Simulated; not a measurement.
The (11-20) surface of Ti3Al in its 1x1 cell (cut with top plane 2 Al + 2 Ti, bottom plane 4 Ti), outermost plane spacing 1.41 Å in the ideal cut

All values below come from r2SCAN, at the PBE geometry (plane waves to 500 eV, PAW).

Model: 32-atom slab, Al8Ti24, 10.1 Å thick at the start (thin: gaps and levels are the slab's own), 8x4x1 mesh, Fermi-Dirac 0.1 eV, dipole correction, single point; on the structure that PBE left under its start's symmetry; no spin, no spin-orbit, no U.

```yaml
surface energy (mean of two unlike faces): 2.27 J/m²
work_function_of_the_top_face: 3.81 eV
cost: around 14 core-minutes (rough)
```
